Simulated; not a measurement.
Cost and result by functional for the adsorption energy of NH2 on the 1x1 (0001) surface of hexagonal WC (cut with top plane W), one in a 2x2 cell, started at the site 'bridge W-W (span 2.9 Å)', in the program (plane waves, PAW). Single points on the PBE structure, on one kind of machine; costs are rough ratios of the slab run's core time (references not counted) to the cheapest single point. r2SCAN's cost holds its higher cutoff (500 against 420 eV). Differences are taken against r2SCAN for comparison alone: no measured value is at hand, so the table doesn't rank accuracy.

Host crystal: hexagonal WC, a metal or without a clear band gap (PBE).

Slab: 31 atoms, 8.4 Å thick at the start under the adsorbate (thin: gaps and levels are the slab's own); k 6x6x1, smearing 0.1 eV, dipole-corrected; 12 atoms held, the rest relaxed; no symmetry held; no spin, no spin-orbit, no U, no dispersion correction. At the end it is bonded to 3 W. In PBE it is, or lies within 0.03 eV of, the lowest of the starts that converged. These notes are the PBE run's. Adsorption energies are against NH3(g) − ½ H2(g). A negative adsorption energy means that the adsorbate is more stable on the surface than in its reference.

```
functional                     relative cost  adsorption energy (eV)  less r2SCAN (eV)
-----------------------------  -------------  ----------------------  ----------------
RPBE                                       1                   -0.60              0.59
r2SCAN                                     2                   -1.19              0.00
PBE (the relaxed run's value)              –                   -0.92              0.27
```

The values span 0.59 eV, while the single points' costs differ by a factor of roughly 2. Differences are of unrounded values.

The program is an electronic-structure code.
